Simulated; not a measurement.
A computed series for Au: response to strain

Take Au in the fcc (Cu type) structure (space group Fm-3m, No. 225; a = 4.158 Å; relaxed with 0.1 eV smearing) as the base. Axes: x, y, z lie along the cube axes.

Strains are applied to the cell and any free atomic positions relax; under biaxial strain the out-of-plane vector relaxes too.

Computed with PBE (PAW; 420 eV plane waves; without spin-orbit coupling).

Notes on the quantities. energy relative to the base: free energy F.

```tsv
biaxial strain, plane normal [001], relaxed out of plane (%)	energy relative to the base (meV/atom)
0	0.0
0.5	?
1	0.5
1.5	1.0
2	1.7
2.5	2.6
3	3.6
```

Fit ΔE = Aε² + Bε³ (ε in %) to the rows shown and predict the withheld row.

Least squares on the printed values gives A = 0.492 and B = -0.031 meV/atom (largest residual 0.0 meV/atom); this predicts 0.1 meV/atom, and the run gives 0.1 meV/atom, in agreement.

Stability against distortions was not tested.
